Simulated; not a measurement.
```
MgO
1.0
    0.00000     2.10706     2.10706
    2.10706     0.00000     2.10706
    2.10706     2.10706     0.00000
O Mg
1 1
Direct
  0.00000   0.00000   0.00000
  0.50000   0.50000   0.50000
```

No spin polarisation.

Electron doping at 1.0×10^22 cm⁻³ (0.187 per cell), with a uniform compensating background at fixed cell and a 300 K Fermi–Dirac width.

The values are results of DFT with PBEsol, PAW potentials and a 420 eV plane-wave cutoff, no spin-orbit coupling, not measurements. Γ-centred 31×31×31 mesh, Fermi–Dirac width 0.0259 eV.

Predict the gap between the host's bands.

4.43 eV.

What is the computed gap character?

Direct at Γ.

Carriers are added with a uniform compensating background; total energy and stress of such cells depend on the potential's zero and are not compared. Relaxations can't break the symmetry they start with, and stability was not tested.
